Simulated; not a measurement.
Given:

```
CELL_PARAMETERS angstrom
      3.56784     0.00000     0.00000
     -1.78392     3.08984     0.01947
      0.00000     0.06342    10.06698
ATOMIC_POSITIONS crystal
  Ga 0.32986 0.65973 0.17022
  Ga 0.67014 0.34027 0.82978
  S  0.00000 0.00000 0.00000
  S  0.33913 0.67826 0.71579
  S  0.66087 0.32174 0.28421
```

No spin polarisation.

Computed with an electronic-structure code, PBE, PAW, cutoff 420 eV, no spin-orbit coupling. Γ-centred 11×11×4 mesh, Fermi–Dirac width 0.05 eV.

Question: Predict the band gap, electron mass and pressure.

Answer: 
- Band gap: 0.53 eV
- Electron mass (principal values): 0.14, 0.54, 1.7 mₑ
- Pressure: 0.00 GPa

Masses are band curvatures over ±0.01 Å⁻¹ around the edge. One number stands for values within 4 % of each other. Semilocal Kohn–Sham gaps tend to fall short of experiment. Each relaxation kept the symmetry of its starting cell; stability was not tested.
